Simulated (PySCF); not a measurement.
PySCF 2.14.0, CAM-B3LYP/def2-svpd: W(O)(Cl)4 ([O]=[W]([Cl])([Cl])([Cl])[Cl]), 6 atoms. The geometry is a generated start, not checked to be a minimum at this level.

* **task**: energy
* **method**: cam-b3lyp
* **basis**: def2-svpd
* **mol.max_memory**: 7000 MB
* **mf.init_guess**: minao (default)
* **mf.DIIS**: CDIIS (default)
* **mf.diis_space**: 8 (default)
* **mf.conv_tol**: 1e-09 (default)
* **mf.grids.level**: 3 (default)
* **effective core potentials**: those of the basis set, past Kr
* **basis functions (reference run)**: 166
* **grid points (reference run)**: 113912

```xyz
6

W      0.1164    -0.0385    -0.0637
O      1.5302    -0.4845    -0.8341
Cl     0.4122    -0.5310     2.1293
Cl    -1.2290     0.7886    -1.6878
Cl    -1.2372    -1.8554    -0.1058
Cl     0.4074     2.1207     0.5622
```

The reference run uses exact four-centre integrals. One run each, on a shared machine, so no times are given.

Settings tried, all else as in the reference:
- density fitting
- COSX exchange (sgx_fit, pjs) with fitted J, mf.with_df.grids_level_i = 1, mf.with_df.grids_level_f = 2 (default)
- COSX exchange (sgx_fit, pjs) with fitted J, mf.with_df.grids_level_i = 1, mf.with_df.grids_level_f = 3
- density fitting, auxbasis = autoaux
- density fitting of J alone, exact K
- COSX exchange (sgx_fit, pjs) with fitted J, mf.with_df.grids_level_i = 1, mf.with_df.grids_level_f = 1
- COSX exchange (sgx_fit, pjs) with fitted J, mf.with_df.grids_level_i = 1, mf.with_df.grids_level_f = 4
- density fitting, auxbasis = def2-universal-jfit

### Question
Which of these stay within 1.0 meV/atom in energy of the reference run?

### Answer
Within it: density fitting; density fitting, auxbasis = autoaux; COSX exchange (sgx_fit, pjs) with fitted J, mf.with_df.grids_level_i = 1, mf.with_df.grids_level_f = 2 (default); COSX exchange (sgx_fit, pjs) with fitted J, mf.with_df.grids_level_i = 1, mf.with_df.grids_level_f = 1; COSX exchange (sgx_fit, pjs) with fitted J, mf.with_df.grids_level_i = 1, mf.with_df.grids_level_f = 3; COSX exchange (sgx_fit, pjs) with fitted J, mf.with_df.grids_level_i = 1, mf.with_df.grids_level_f = 4; density fitting of J alone, exact K. Outside: density fitting, auxbasis = def2-universal-jfit.

```json
[
 {"setting": "density fitting", "energy against the reference": "−0.033 meV/atom"},
 {"setting": "density fitting, auxbasis = autoaux", "energy against the reference": "+0.098 meV/atom"},
 {"setting": "COSX exchange (sgx_fit, pjs) with fitted J, mf.with_df.grids_level_i = 1, mf.with_df.grids_level_f = 2 (default)", "energy against the reference": "−0.19 meV/atom"},
 {"setting": "COSX exchange (sgx_fit, pjs) with fitted J, mf.with_df.grids_level_i = 1, mf.with_df.grids_level_f = 1", "energy against the reference": "−0.26 meV/atom"},
 {"setting": "COSX exchange (sgx_fit, pjs) with fitted J, mf.with_df.grids_level_i = 1, mf.with_df.grids_level_f = 3", "energy against the reference": "−0.30 meV/atom"},
 {"setting": "COSX exchange (sgx_fit, pjs) with fitted J, mf.with_df.grids_level_i = 1, mf.with_df.grids_level_f = 4", "energy against the reference": "−0.31 meV/atom"},
 {"setting": "density fitting of J alone, exact K", "energy against the reference": "−0.31 meV/atom"},
 {"setting": "density fitting, auxbasis = def2-universal-jfit", "energy against the reference": "+7000 meV/atom"}
]
```

Total energies are compared; such shifts often cancel in part in energy differences. sgx_fit (COSX, pjs=True) fits J as well, so its difference is the sum of the grid's shift in exchange and the fit's in Coulomb. def2-universal-jfit is made for Coulomb alone and misses functions that exchange needs. No test of the SCF solution's stability was run. Also tried and not ranked: density fitting, auxbasis = def2-universal-jkfit (same energy as a listed run). The tolerance is a choice made for this comparison.
